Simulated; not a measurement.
Cell and atoms of amorphous Zr$_{24}$O$_{48}$:

```xyz
72
Lattice="9.8022 -0.2060 -0.1720 -0.2060 9.5714 0.0367 -0.1720 0.0367 9.6452" Properties=species:S:1:pos:R:3 pbc="T T T"
Zr     2.5277     1.9394     8.2815
Zr     2.1540     8.1579     8.2569
Zr     8.0268     8.8807     7.8263
Zr     9.0733     5.9100     7.0584
Zr     0.7696     4.4709     0.2156
Zr     2.5263     5.1068     6.5167
Zr     3.0987     6.5333     2.7241
Zr     6.6235     2.4249     2.7639
Zr     0.3383     7.7424     1.0108
Zr     4.7111     8.7690     5.0476
Zr     7.3491     5.1936     0.7544
Zr     5.7637     6.4809     7.1499
Zr     9.4499     1.0363     0.7260
Zr     2.2690     1.1444     5.1209
Zr     8.6585     2.6555     7.3956
Zr     5.0229     2.8411     6.1759
Zr     3.4993     0.1601     1.5463
Zr     6.6114     8.7537     2.0945
Zr     4.5093     4.0124     0.0046
Zr    -0.1273     4.1505     3.4051
Zr     8.4386     0.4404     4.5194
Zr     3.1254     3.3067     2.8969
Zr     7.2764     6.1737     4.0495
Zr     0.6788     7.7502     4.8216
O      7.9975     1.1840     8.7666
O      6.3777     0.3298     4.0548
O      8.4490     4.3475     8.7355
O      2.6603     2.9015     6.3436
O      0.6194     2.4847     9.0266
O      4.3299     8.2242     2.8009
O      3.3189     0.2338     9.1185
O      1.9353     0.3893     7.0395
O      1.2530     6.7955     6.5872
O      8.3951     2.4782     4.1276
O      5.5623     0.7437     1.5575
O      4.0940     4.9641     1.8844
O      5.5547     5.5374     9.0599
O      8.2530     8.5835     0.7072
O      7.4965     4.4524     2.9001
O      0.6823     6.4317     9.0262
O      5.5018     6.8719     4.8711
O      3.2713     2.4605     1.0134
O      7.9985     8.0542     3.6135
O      4.5030     2.5899     8.2427
O      3.2593     1.2233     3.3117
O      8.8883     0.8600     6.4214
O      4.3240     0.9578     5.8526
O      8.0892     0.8755     2.3045
O      1.2758     0.2427     1.4792
O      0.5850     0.1884     4.4024
O      4.5444     4.7969     6.5296
O      8.8668     7.8459     6.1224
O      2.6525     8.5168     4.9477
O      2.7298     5.4592     4.4575
O      3.6466     7.0325     7.4218
O      6.8962     2.7732     6.5651
O      9.3572     5.7058     4.3801
O      1.6195     4.6814     2.1005
O      2.5922     7.7001     0.7787
O      5.0500     3.0925     3.9471
O      1.4174     2.9022     4.0261
O      1.2157     7.3797     2.8924
O      9.2489     5.7080     1.3115
O      6.0848     8.5301     6.8464
O      6.5586     6.6833     1.9491
O      0.1490     8.8746     8.8058
O      0.2526     4.3016     6.8475
O      2.4780     4.3837     8.7025
O      7.6102     6.8702     8.3122
O      9.3546     3.0042     1.4109
O      6.2834     3.3988     0.9752
O      7.2907     5.4961     6.0731
```

Level of theory: PBE, scalar-relativistic without spin-orbit coupling (plane waves to 420 eV, PAW).

A CHGNet melt-quench gave the starting glass, which DFT then relaxed. O atoms were pushed apart under 1.9 Å during the dynamics, to hinder bonds among them. The hot cell started wider than the set density and was brought back towards it in steps. It is the lowest in DFT energy of 2 quenches. It is a model cell: composition and starting density were chosen by hand, and all elements were melted together. No dispersion term was used. Its density started from a set value of 5.24 and ended at 5.43 g/cm³. The quench (nominally 73 K/ps over its main leg) was far faster than any real one, so the model tends to hold more defects than a real film. Values belong to this one cell and scatter from quench to quench. Volume and shape were free in the relaxation.

Cut-offs for bonds: Zr-Zr 3.41 Å, Zr-O 2.86 Å, O-O 1.58 Å. Two cations that share two anions don't count as bonded, nor two that share one unless they lie closer than Zr-Zr 3.32 Å.

Question: Give the coordination numbers, mean bond lengths and angles.

Answer: 
```
Property                                                           Value
---------------------------------  -------------------------------------
Mean coordination of Zr by anions   6.79 (6 with 6, 17 with 7, 1 with 8)
Mean coordination of O             3.40 (1 with 2, 27 with 3, 20 with 4)
Mean Zr-O bond                     2.192 Å (spread 0.159 Å, 163 counted)
Bond angle at Zr                               mean 101.4°, spread 29.8°
Bond angle at O                                mean 111.8°, spread 19.2°
```

Question: List the pairs of like atoms that count as bonded by the rules above.

Answer: There are none by these rules.

Question: What Bader charges do the atoms carry, from a run on the zone centre alone?

Answer: Means (range): Zr +2.57 e (+2.52 to +2.60), O -1.28 e (-1.34 to -1.20).
```
atom  charge (e)
----  ----------
Zr1        +2.54
Zr2        +2.58
Zr3        +2.56
Zr4        +2.53
Zr5        +2.55
Zr6        +2.60
Zr7        +2.56
Zr8        +2.58
Zr9        +2.56
Zr10       +2.57
Zr11       +2.58
Zr12       +2.58
Zr13       +2.54
Zr14       +2.57
Zr15       +2.58
Zr16       +2.56
Zr17       +2.59
Zr18       +2.54
Zr19       +2.57
Zr20       +2.59
Zr21       +2.57
Zr22       +2.52
Zr23       +2.56
Zr24       +2.57
O25        -1.25
O26        -1.30
O27        -1.32
O28        -1.31
O29        -1.34
O30        -1.32
O31        -1.24
O32        -1.25
O33        -1.30
O34        -1.25
O35        -1.25
O36        -1.28
O37        -1.28
O38        -1.30
O39        -1.29
O40        -1.29
O41        -1.29
O42        -1.31
O43        -1.29
O44        -1.24
O45        -1.27
O46        -1.28
O47        -1.27
O48        -1.29
O49        -1.28
O50        -1.25
O51        -1.26
O52        -1.30
O53        -1.28
O54        -1.28
O55        -1.29
O56        -1.20
O57        -1.31
O58        -1.30
O59        -1.30
O60        -1.30
O61        -1.27
O62        -1.27
O63        -1.29
O64        -1.30
O65        -1.28
O66        -1.28
O67        -1.30
O68        -1.34
O69        -1.30
O70        -1.29
O71        -1.25
O72        -1.27
```
